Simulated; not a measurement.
# Point defects in PbTe

Take an 8-atom supercell of PbTe in the rock salt structure (space group Fm-3m, No. 225; a = 6.535 Å) at its relaxed geometry as the base.

One neutral defect a cell, atoms relaxed at fixed cell. Displacements are counted after taking out the common shift of the host atoms (their median shift along each axis, not the mean).

Level of theory: r2SCAN (PAW, without spin-orbit coupling), earlier PAW set.

| case | largest displacement of a host atom from its site in the perfect cell | pressure |
|---|---|---|
| perfect supercell | – | 0.0 GPa |
| Li interstitial (started 2.55 Å from the nearest host atom) | 0.27 Å | 2.3 GPa |
| Fe on a Te site, symmetric start | 0.00 Å | -2.2 GPa |
| Pb on a Te site (antisite), symmetric start | 0.00 Å | -0.5 GPa |
| Te on a Pb site (antisite) | 0.03 Å | … |
| I on a Te site | … | 1.1 GPa |

**Question.** What belongs in the blanks?

**Answer.** 
- Te on a Pb site (antisite), pressure: -0.4 GPa
- I on a Te site, largest displacement of a host atom from its site in the perfect cell: 0.41 Å

Other magnetic orders, which the real material may have, were not ruled out. The cell is small, so the values are those of an ordered compound at a high defect concentration; dilute-limit values will differ. The mesh was chosen for an insulator and is coarse for gapless cases, such as the Li interstitial and I on a Te site, which have an odd number of electrons. Defects with a symmetric start kept the site's symmetry, which in this small cell fixes every atom in place: their 0.00 Å is forced and doesn't show that the neighbours would stay put, and they may sit on a saddle; the others started slightly shaken (by about 0.02 Å), and the 0.03 Å for Te on a Pb site is of the size of that shake. Starting moments died away, wholly or in part, for Li interstitial (started 2.55 Å from the nearest host atom), Pb on a Te site (antisite), Te on a Pb site (antisite) and I on a Te site; another magnetic solution may exist.
